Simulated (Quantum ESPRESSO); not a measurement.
## σxx against uniaxial strain in rock-salt MgS (space group 225): C11 (Quantum ESPRESSO, PBE)

```
CELL_PARAMETERS angstrom
      0.00000     2.61423     2.61423
      2.57502     0.00000     2.61423
      2.57502     2.61423     0.00000
ATOMIC_POSITIONS crystal
  Mg 0.00000 0.00000 0.00000
  S  0.50000 0.50000 0.50000
```

Method of the run: PBE, GBRV 1.5 ultrasoft (PBE) pseudopotentials (plane waves; Quantum ESPRESSO). Settings: ecutwfc = 52 Ry; ecutrho = 260 Ry; occupations = smearing; smearing = fermi-dirac; degauss = 0.000734986 Ry; potentials = {Mg: mg_pbe_v1.4.uspp.F.UPF, S: s_pbe_v1.4.uspp.F.UPF}; K_POINTS = automatic 12 12 12 0 0 0; conv_thr = 1e-10 Ry; mixing_beta = 0.4. The cell above is the first row's. The rows stretch one cube axis (x) by the strain ε and hold the other two. Stress is positive in tension. In all rows fractional positions and the k mesh are held.

```csv
ε (%),σxx (GPa)
-1.5,?
-1.0,-1.45
-0.5,-0.69
0.0,0.03
0.5,0.70
1.0,1.34
1.5,1.93
2.0,2.49
```

The 7 complete rows are fitted with a parabola, σxx against ε. Least squares gives σxx = 0.026 + 1.3936·ε - 0.0814·ε². Residuals (row less fit): -0.001, 0.001, 0.004, -0.002, 0.002, -0.003, 0.002; standard error 0.003 (degrees of freedom: 4). The slope at ε = 0, 1.3936 GPa per cent, gives C11 ≈ 100 × 1.3936 = 139 GPa, for the static lattice.

Question: What does the fit predict for σxx at ε = -1.5, and how far is the calculated value from it?

Answer: σxx = 0.026 + 1.3936 × (-1.5) - 0.0814 × (-1.5)² = -2.248 GPa. The calculation gives -2.26 GPa, 0.012 GPa below the prediction (0.3 % of the range of σxx in the table). The row lies outside the fitted rows, so this is an extrapolation. From the scatter of the fitted rows alone, a prediction at this place has a standard error of 0.006 GPa, so the miss is 2.0 times that.

Carrying the step between the two nearest rows on in a straight line would have given -2.21, off by 0.05; series whose last step already gives the withheld value aren't shown. The reference cell has the volume at which an earlier scan in this program and functional put its minimum by a fit. The runs keep the symmetry of the cell, so they don't test it for distortions. The unstrained cell stands at a pressure of -0.03 GPa, and the constants belong to that pressure. By symmetry this strain leaves no force on the atoms; the largest in the rows is 0.000 eV/Å. Cutoffs and mesh are single choices, not tested for convergence of this quantity. Series with a scatter that would blur these digits, or in which a gap closes, are not shown. Strain series were run only where this level's volume lies within 10 % of a first guess from the measured size.
